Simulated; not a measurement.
**PtS: band gap against strain**

PtS (P4_2/mmc, 18.318 Å³/atom and stress up to 0.01 GPa in the relaxed cell, c along z) under an equal strain ε in the (001) plane with the normal axis free, as in a coherent film. PBEsol in a plane-wave DFT program (PAW, default set), 420 eV, 10×10×6 Γ-centred mesh, Fermi-Dirac smearing 0.05 eV; ions are relaxed, or left where forces stay under 0.02 eV/Å, within the symmetry of each cell. Gaps are the smallest over the k-mesh and a band path, without spin-orbit coupling; in all rows the valence edge lies at about 1.3 Å⁻¹ from Γ and the conduction edge at about 1.3 Å⁻¹ from Γ.

Here s stands for strain and Eg for gap.

```csv
strain (%),gap (eV)
-3.00,?
-1.80,0.46
-1.20,0.48
-0.60,0.51
0.00,0.52
```

Q: Fit Eg against s with a straight line, and predict the withheld value at s = -3.00.

A: Means: s -0.90000, Eg 0.492. About the means, the sum of products is 0.063000 and the sum of squares of s is 1.8000; the slope is their ratio. Least squares gives Eg = 0.524 + 0.0350·s. Residuals (row less fit): -0.001, -0.002, 0.007, -0.004; standard error 0.006 (degrees of freedom: 2). Over these rows the gap moves by 3.5 ± 0.4 eV per unit strain. At the withheld row, Eg = 0.524 + 0.0350 × (-3.0) = 0.419 eV. The calculation gives 0.40 eV, 0.019 eV below the prediction (15.8 % of the range of Eg with the withheld row included). The row lies outside the fitted rows, so this is an extrapolation. The scatter of the fitted rows lies at the last printed digit.

The start is a measured cell from the literature; how it stands against other phases or cation orders wasn't checked. Spin-orbit coupling is left out, which can shift this property for PtS. Rows are the converged runs of the series near zero and its far end; series whose fitted rows scatter by over a few per cent of the range, as at a crossing or softening among them, aren't shown in this form, nor equations of state whose B0' disagrees with the runs' pressures. Most that stay on the fit to the last digits aren't either.
